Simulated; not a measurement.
Base system: HfB₂ (space group P6/mmm, No. 191; a = 3.146 Å, c = 3.486 Å; relaxed with 0.1 eV smearing). Axes: x lies along a and z along c of the hexagonal cell.

Method: plane-wave PAW DFT at the PBE level (unnamed code 420 eV), spin-orbit coupling left out.

Modification: a pure shear with ε_xz = ε_zx = 0.0252; the atoms relax in the strained cell.

Q: Predict the stress tensor and what it implies for the stiffness.

A: Stress of the strained cell less that of the base (GPa, compression positive):
```
    1.0     0.0   -13.0
    0.0     0.2     0.0
  -13.0     0.0     1.2
```

Then −Δσ/γ with γ = 2ε = 0.0504 gives secant stiffness values (nonlinear terms included at this strain): C55 ≈ 259 GPa.

As a check, the harmonic strain energy −½ V₀ Δσ:ε is 20 meV/atom; the computed energy rise is 20 meV/atom.

Whether these cells are dynamically stable was not tested. All final runs are without spin polarisation.
